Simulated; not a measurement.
Base system: BP in the zinc blende structure (space group F-43m, No. 216; a = 4.536 Å). Axes: x, y, z lie along the cube axes.

Calculations: r2SCAN/PAW, without spin-orbit coupling, earlier PAW set.

A first run, uniaxial strain ε_zz = −0.58 %, gives secant values C11 ≈ 360 GPa and C12 ≈ 76 GPa from its stress. A second run applies biaxial strain +1.63 %, plane normal [001], relaxed out of plane.

What does linear elasticity predict for −ε⊥/ε∥ in the second run, and what does the run give?

Linear elasticity: 2 C12/C11 = 0.42. The run gives 0.41; any difference comes from nonlinear terms at these strains and numerical noise.

Whether these cells are dynamically stable was not tested.
